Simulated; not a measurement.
Surface energy of the Be(0001) slab, the mean of its two faces: levels of theory

We look at the surface energy of the Be(0001) slab, the mean of its two faces. Reaction: 9 Be (hcp) → cell A.

A: a slab of Be (hcp, P6₃/mmc) cut along (0001), 9 atoms, hexagonal cell of 2.26 Å (4.4 Å²), symmetry P-6m2, 14.4 Å thick under 16 Å of vacuum, in-plane vectors held at the crystal's; planes from bottom to top: Be × 9; all atoms within 0.5 Å of the crystal's sites, so no reconstruction; spin state with PBE: run without spin.

Setting: static, neutral cells (PAW) whose structures rest at the PBE level. The program runs with its PAW set soft_1. Other levels take these structures. The lattices are those relaxed with PBE, so at other levels the solids can be strained, which adds to the spread. A dispersion term (D3(BJ), or D4 for r2SCAN) was computed beside these levels and is taken off wherever the name lacks it.

```csv
Level,value (J/m²)
PBE,1.80
PBE+D3(BJ),[?]
LDA,2.14
PBEsol,1.98
RPBE,1.61
r2SCAN+D4,1.97
```

Q: Some entries are withheld; supply them.

A: 
- PBE+D3(BJ), value (J/m²): 2.57

The levels span 0.96 J/m², from RPBE (1.61) to PBE+D3(BJ) (2.57).

Rough cost of one single point on cell A, against PBEsol's on the same shared machine and with each level's own mesh and cutoff: r2SCAN within a factor of 2.
